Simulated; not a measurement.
Step 2 of the relaxation of O interstitial in zinc-blende BP, charge 0: positions (Å) and forces (eV/Å). The numbers are results of PBE, PAW (plane waves to 420 eV), not measurements. 2×2×2 shifted k-points, no spin polarisation. The relaxation began from the geometry relaxed at the charge before, with small random moves. Other starts of this defect can end lower.

```
65
Lattice="9.0968 0.0000 0.0000 0.0000 0.0000 -9.0968 0.0000 9.0968 0.0000" Properties=species:S:1:pos:R:3:forces:R:3 pbc="T T T"
B      0.2561    -0.2166     0.1666    0.0077   -0.2021    0.3709
B     -0.0329     2.4136    -2.3663   -0.1492   -0.2139    0.0989
B      2.2899     2.2683    -0.0037   -0.0485   -0.0418   -0.0856
B      2.2828    -0.0051    -2.2526    0.1969   -0.1893    0.2556
P      1.1233     3.4201    -1.1317    0.1496    0.0231   -0.0918
P      1.1317     1.1456    -3.3777   -0.2307    0.0370   -0.0695
P      3.4385     1.1434    -1.1476   -0.2495   -0.2366    0.4066
P      3.4027     3.4155    -3.4148    0.2292    0.2798   -0.0145
B      0.0147     4.5496     0.0249    0.1211    0.2627   -0.3368
B      0.0332     6.8284    -2.2400    0.2192    0.1712    0.0963
B      2.3983     6.7025     0.0304    0.2292    0.3263    0.1995
B      2.2806     4.5525    -2.2848    0.0804   -0.0524    0.3486
P      1.3203     7.8083    -1.0606   -0.0795    0.0038   -0.2780
P      1.1535     5.6990    -3.4048   -0.1142    0.0750   -0.1063
P      3.4800     5.6426    -1.1372   -0.0412   -0.1169   -0.1583
P      3.4292     7.9736    -3.4104   -0.0022    0.1290   -0.0159
B      0.0211     0.0238    -4.5520    0.0053   -0.2331    0.3189
B      0.0161     2.2820    -6.8147    0.2803   -0.3222   -0.0468
B      2.2794     2.2673    -4.5124   -0.0284   -0.0538   -0.4070
B      2.3123     0.0071    -6.7971    0.4705   -0.3593    0.2373
P      1.1548     3.4080    -5.6780    0.0686    0.0874    0.0958
P      1.2286     1.1189    -7.8971   -0.5306    0.3820   -0.2026
P      3.4251     1.1471    -5.6818   -0.0440   -0.1102    0.0105
P      3.4298     3.4132    -7.9731    0.0940   -0.1915    0.1525
B      0.0244     4.5851    -4.5753    0.0410    0.0458   -0.0172
B      0.0420     6.7970    -6.7918    0.0728   -0.0302    0.1421
B      2.3024     6.8318    -4.5289   -0.0696   -0.0393   -0.1324
B      2.3111     4.5351    -6.8096   -0.1053   -0.0076    0.0465
P      1.1711     7.9622    -5.6725   -0.1353    0.0742    0.1020
P      1.1810     5.6641    -7.9421   -0.0854   -0.1121    0.1065
P      3.4347     5.6963    -5.6787    0.0635   -0.0212   -0.0249
P      3.4694     7.9526    -7.9392   -0.3037   -0.1665   -0.0211
B      4.5772    -0.0109     0.0122   -0.1209    0.4597   -0.1041
B      4.5255     2.2869    -2.2832    0.4048    0.0868   -0.1739
B      6.8072     2.3178     0.0163    0.1324   -0.0023   -0.2743
B      6.7023     0.0758    -2.3781    0.1052   -0.1778    0.1159
P      5.6907     3.4367    -1.1563   -0.0838   -0.0714    0.0462
P      5.6253     1.1653    -3.4917   -0.2001    0.2771   -0.1095
P      7.7143     1.3935    -1.4031    0.3937   -0.0131    0.1859
P      7.9624     3.5001    -3.4801   -0.0990    0.0555   -0.0780
B      4.5820     4.5329     0.0074    0.1392    0.1149   -0.1708
B      4.5674     6.8393    -2.2702    0.0450   -0.0213    0.0296
B      6.8525     6.8477    -0.0068    0.0966    0.1150    0.0345
B      6.8369     4.5844    -2.2822   -0.0289    0.0143   -0.0553
P      5.6954     8.0012    -1.1429    0.2292   -0.1727   -0.0577
P      5.7002     5.7149    -3.4143    0.0479   -0.0376    0.0168
P      7.9814     5.7051    -1.1354    0.0239   -0.1967    0.2281
P      7.9780     8.0020    -3.3715    0.0570    0.0845   -0.2703
B      4.5476     0.0060    -4.5925   -0.1337   -0.0599    0.1238
B      4.5686     2.2693    -6.8268   -0.0601    0.1484   -0.0730
B      6.8269     2.3064    -4.5725   -0.0346   -0.0156   -0.0108
B      6.8696     0.0008    -6.8135   -0.0821    0.1084    0.0077
P      5.6997     3.4335    -5.7102   -0.0225   -0.0138    0.0531
P      5.7223     1.1383    -7.9575   -0.1566   -0.1919    0.0157
P      7.9801     1.1501    -5.6730   -0.0148    0.0839   -0.1556
P      8.0005     3.4155    -7.9590   -0.3622    0.0078    0.0825
B      4.5714     4.5640    -4.5526   -0.1298   -0.1316    0.1179
B      4.5957     6.8275    -6.8088   -0.0021   -0.0659    0.0020
B      6.8625     6.8449    -4.5304   -0.0085    0.0651    0.0050
B      6.8530     4.5664    -6.8289    0.0629   -0.0165   -0.0409
P      5.7245     7.9701    -5.6832   -0.0374   -0.0024    0.0647
P      5.7169     5.6975    -7.9723   -0.0114   -0.0264    0.0394
P      7.9895     5.7013    -5.6783    0.0293   -0.0436   -0.0372
P      8.0065     7.9103    -7.8834    0.0808    0.0528   -0.3035
O     -0.3338     0.3061    -0.9735   -0.3721    0.3891   -0.2335
```

The cell's energy here lies 0.10 eV above the relaxed end, reached after 12 steps.
